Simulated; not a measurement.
Structures of equal composition on the (100) surface of rock-salt TaC: N on all C sites of the second plane; N on all C sites of the top plane. The slabs share one bottom face, and each structure is named by its start. These are constructed structures in small cells; real faces may alloy, dewet or reconstruct in larger ones, and not all known structures of the face are among them. Slabs of six atomic planes, Fermi-Dirac smearing of 0.1 eV. Bottom of the slabs: a bare face, its two planes held. Relaxed from the named starts with such symmetry as they have, on meshes of like density; energies extrapolated to zero smearing; no spin-orbit coupling, no U. Spin-polarised runs, if any, are marked in brackets, and their order is one that fits the cell; the others ran without spin.

Host crystal: rock-salt TaC, a metal or without a clear band gap (PBE).

The numbers are results of PBE (plane waves to 420 eV, PAW), not measurements.

Task: Order them by energy per 1x1 cell (lowest first) at the level PBE.

Result: N on all C sites of the top plane (0.000 eV), N on all C sites of the second plane (0.658 eV)
